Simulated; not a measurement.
# SrCl2, response to strain

Start from SrCl2 in the fluorite structure (space group Fm-3m, No. 225; a = 7.0410 Å). Axes: x, y, z lie along the cube axes.

Strains are applied to the cell and any free atomic positions relax; under biaxial strain the out-of-plane vector relaxes too.

Level of theory: PBE, no spin-orbit coupling.

Notes on the quantities. energy relative to the base: free energy F.

```csv
"biaxial strain, plane normal [001], relaxed out of plane (%)",energy relative to the base (meV/atom)
-3,13.0
-2.5,8.9
-2,5.7
-1.5,3.2
-1,1.4
-0.5,?
0,0.0
```

**Question.** Fit ΔE = Aε² + Bε³ (ε in %) to the rows shown and predict the withheld row.

**Answer.** Least squares on the printed values gives A = 1.38 and B = -0.021 meV/atom (largest residual 0.0 meV/atom); this predicts 0.3 meV/atom, and the run gives 0.3 meV/atom, in agreement.

Stability against distortions was not tested.
